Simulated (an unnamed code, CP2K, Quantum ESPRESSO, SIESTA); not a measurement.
## Code comparison for CsTlF3 (P1, 5 atoms in the cell)

Self-consistent single point, at a second geometry (atoms moved at random). First geometry:

```
CsTlF3
1.0
    3.38694     1.95545     2.76513
   -3.38694     1.95545     2.76513
    0.00000    -3.91091     2.76513
Cs Tl F
1 1 3
Direct
  0.04723   0.04723   0.04723
  0.54689   0.54689   0.54689
  0.54650   0.54650   0.04688
  0.04688   0.54650   0.54650
  0.54650   0.04688   0.54650
```

Second geometry:
```xyz
5
Lattice="3.3869 1.9555 2.7651 -3.3869 1.9555 2.7651 0.0000 -3.9109 2.7651" Properties=species:S:1:pos:R:3 pbc="T T T"
Cs    -0.0001    -0.0182     0.4069
Tl    -0.0034     0.0032     4.4681
F      0.0154     1.9489     3.1241
F     -1.6481    -0.9474     3.2398
F      1.6361    -0.9864     3.1453
```

Shared settings, as the unnamed code writes them: kpoints.mp_grid.grid = 6 6 6; scf.occupations.method = gaussian; scf.occupations.width = 0.0147 Ry. Potentials and cutoffs stand in the table.

```tsv
code	model	ΔF from the first geometry (meV/atom)	pressure (GPa)	largest force (eV/Å)	cutoff
SIESTA	LDA PW92, numerical atomic orbitals DZP, PseudoDojo LDA standard norm-conserving potentials (rewritten from UPF to PSML)	9.6	-4.13	0.573	grid 400 Ry
Quantum ESPRESSO	LDA (PZ), GBRV 1.5 ultrasoft (LDA) pseudopotentials	7.6	-5.26	0.461	40 Ry
CP2K	LDA (Pade form), GPW, DZVP-MOLOPT-SR-GTH basis, GTH-PADE potentials (GTH_POTENTIALS)	8.6	-4.02	–	grid 550 Ry
unnamed code	LDA (PW92), PAW files made with PBE	7.4	-4.87	0.452	default
```

Size of the force on each atom (eV/Å): Sizes of forces hide their directions.

```csv
code,Cs1,Tl2,F3,F4,F5
SIESTA,0.070,0.573,0.066,0.527,0.225
Quantum ESPRESSO,0.050,0.461,0.043,0.424,0.178
unnamed code,0.050,0.452,0.042,0.416,0.175
```

A dash marks a value that a program does not give, or that is left out as unsure.

On the unnamed code's run: spin-orbit coupling is off.

The spread over the programs that give each value: ΔF from the first geometry within 2.2 meV/atom; pressure within 1.24 GPa; largest force within 0.121 eV/Å.

SIESTA and CP2K use small atom-centred bases, whose incompleteness enters pressures, forces and empty levels differently from a plane-wave cutoff. The unnamed code's pressure is given at a fixed set of plane waves, as the other plane-wave codes print theirs; with its correction for the finite basis it is -4.57 GPa (the shift of 0.30 GPa shows how far the cutoff is from converged). The same LDA comes in different parametrisations, which differ slightly. In the pressure, CP2K (by 1.05) lies more than 1 GPa from the median of the plane-wave programs. In the force vectors, SIESTA (by 0.118) lies more than 0.08 eV/Å from the median of the plane-wave programs.

The starting cell comes from a database of computed structures (which also holds hypothetical and non-ambient phases and stackings), without a prior relaxation at this level. For this run, on top of that: atoms moved at random.

Keys are those of the unnamed code.
